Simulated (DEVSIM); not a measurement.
Structure: TiN/Al2O3/p-Si capacitor, at 300 K.

```tsv
layer (left to right)	material	thickness (nm)	Na (cm⁻³)
1	Al2O3	6.40	-
2	Si	8500	4.6e15
```

Metal gate on the left, work function 4.7 eV. Fixed charge at the semiconductor interface -7e11 cm⁻² (in units of +e); no interface traps.

This is a model device: material constants are rounded textbook-type values typed into the input, and sizes, dopings and lifetimes were drawn at random. Values at 300 K.

```csv
parameter,Al2O3,Si
gap (eV),6.8,1.124
affinity (eV),1.35,4.05
permittivity,9,11.7
Nc (cm⁻³),-,2.86e19
Nv (cm⁻³),-,3.1e19
```

Model (solved in DEVSIM): 1D Poisson equation in equilibrium, Boltzmann statistics, complete ionisation; no quantum confinement or tunnelling. Metal contacts follow the ideal Schottky-Mott rule: no Fermi-level pinning, no interface dipoles.

Base results: flat-band voltage (V) -0.16; threshold voltage (band bending 2φF) (V) 0.54; minimum of the low-frequency capacitance (μF/cm²) 0.0269; capacitance of the dielectric stack (μF/cm²) 1.25.

Question: What follows from this one change: interface trap density 0 → 1e+11 cm^-2 eV^-1?

Answer: flat-band voltage little changed (-0.16 V); threshold voltage (band bending 2φF) little changed (0.54 V); minimum of the low-frequency capacitance 0.0269 → 0.0421 μF/cm²; capacitance of the dielectric stack little changed (1.25 μF/cm²).

Question: What follows from this one change: gate work function 4.7 → 4.55 eV?

Answer: flat-band voltage -0.16 → -0.31 V; threshold voltage (band bending 2φF) 0.54 → 0.39 V; minimum of the low-frequency capacitance little changed (0.0265 μF/cm²); capacitance of the dielectric stack little changed (1.25 μF/cm²).

Question: What follows from this one change: Al2O3 thickness 0.0064 → 0.0045 μm?

Answer: flat-band voltage -0.16 → -0.18 V; threshold voltage (band bending 2φF) 0.54 → 0.51 V; minimum of the low-frequency capacitance little changed (0.0266 μF/cm²); capacitance of the dielectric stack 1.25 → 1.77 μF/cm².

Question: What follows from this one change: substrate doping 4.6e+15 → 9.2e+14 cm^-3?

Answer: flat-band voltage -0.16 → -0.11 V; threshold voltage (band bending 2φF) 0.54 → 0.48 V; minimum of the low-frequency capacitance 0.0269 → 0.0130 μF/cm²; capacitance of the dielectric stack little changed (1.25 μF/cm²).

Question: What follows from this one change: fixed charge -7e+11 → 2e+12 cm^-2?

Answer: flat-band voltage -0.16 → -0.50 V; threshold voltage (band bending 2φF) 0.54 → 0.19 V; minimum of the low-frequency capacitance little changed (0.0265 μF/cm²); capacitance of the dielectric stack little changed (1.25 μF/cm²).
